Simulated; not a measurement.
Subject: the strain energy of Ge, cell A over cell B. The value is E(A) − E(B), in meV per atom.

A: Ge (diamond structure strained to Imma symmetry, not the high-pressure Imma phase), 4 atoms in the cell: lattice held at the given values, k-point mesh 6×8×7 on the run's own vectors.
```yaml
crystal:
  lattice:
    - [5.53400, 0.00000, 0.00000]
    - [0.00000, 3.91313, 0.00000]
    - [0.00000, 0.00000, 4.09046]
  atoms:
    - { symbol: Ge, position: [0.99639, 0.00000, 0.00000] }
    - { symbol: Ge, position: [0.25361, 0.50000, 0.00000] }
    - { symbol: Ge, position: [0.49639, 0.50000, 0.50000] }
    - { symbol: Ge, position: [0.75361, 0.00000, 0.50000] }
```

B: Ge (diamond, Fd-3m), 2 atoms in the cell, k-point mesh 10×10×10 on the run's own vectors.
```yaml
crystal:
  lattice:
    - [0.00000, 2.87995, 2.87995]
    - [2.87995, 0.00000, 2.87995]
    - [2.87995, 2.87995, 0.00000]
  atoms:
    - { symbol: Ge, position: [0.50000, 0.50000, 0.50000] }
    - { symbol: Ge, position: [0.75000, 0.75000, 0.75000] }
```

All numbers come from an electronic-structure code, plane waves with PAW, the program's default PAW set, cutoff 420 eV, 500 eV for r2SCAN. The structures are at rest with PBE, within the held lattices; other levels are single points on them. HSE06 runs on coarser k-point meshes, mended by the PBE difference between the two meshes; for B alone this mend is larger than the HSE06 value itself, which is therefore rough. Neutral cells; Fermi-Dirac smearing of at most 0.05 eV in the solids, energies taken to zero width. The lattices are those relaxed with PBE or held as stated, so B is unstrained only with PBE. The r2SCAN and HSE06 values compare the same two fixed cells and aren't strain energies from those levels' own equilibrium lattices, which adds to the spread. A dispersion term (D3(BJ), or D4 for r2SCAN) was computed beside these levels and is taken off wherever the name lacks it. Static lattices, no vibrational contributions. The state moves with the level: A is free of partly filled levels with HSE06 but metallic or partly filled with PBE. B has partly filled levels with PBE too, though real germanium is a semiconductor.

Task: Predict the value from PBE.

Result: 38 meV/atom for A less B, so Ge (diamond, Fd-3m) (B) lies lower.

Task: How does the value move with the functional?

Result: 
| Method | value (meV/atom) | less PBE |
|---|---|---|
| r2SCAN | 7 | -31 |
| HSE06 | 11 | -27 |

The levels span 31 meV/atom, from r2SCAN (7) to PBE (38).
